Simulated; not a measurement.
H on the 1x1 (0001) surface of TiB2 (cut with top plane Ti), one in a 2x2 cell, energies for each (31.9 Å²). Energies are against ½ H2(g), without zero-point or thermal terms; each row is named by its start.

These are PBE (plane waves to 420 eV, PAW) values and carry that method's errors.

Model: 41-atom slab, 9.6 Å thick at the start under the adsorbate (thin: gaps and levels are the slab's own), 5x5x1 mesh, Fermi-Dirac 0.1 eV, dipole correction, 16 atoms held, the rest relaxed; each run with such symmetry as its start has; no spin, no spin-orbit, no U, no dispersion correction.

A negative adsorption energy means that the adsorbate is more stable on the surface than in its reference. Heights count from the host atoms within 0.3 Å of the top one.

```csv
starting site,E_ads (eV),height (Å),nearest host atom (Å),bonded to,Δ work function (eV),lateral drift (Å)
top Ti,0.23,…,Ti 1.82,Ti,0.11,0.0
over B at depth 1.5 Å,-1.21,…,Ti 2.01,3 Ti,-0.15,0.0
bridge Ti-Ti (span 3.0 Å),-0.98,…,Ti 1.91,2 Ti,…,0.0
```

Question: Some entries are withheld; supply them.

Answer: 
- top Ti, height (Å): 1.78
- over B at depth 1.5 Å, height (Å): 1.04
- bridge Ti-Ti (span 3.0 Å), height (Å): 1.19
- bridge Ti-Ti (span 3.0 Å), Δ work function (eV): -0.13
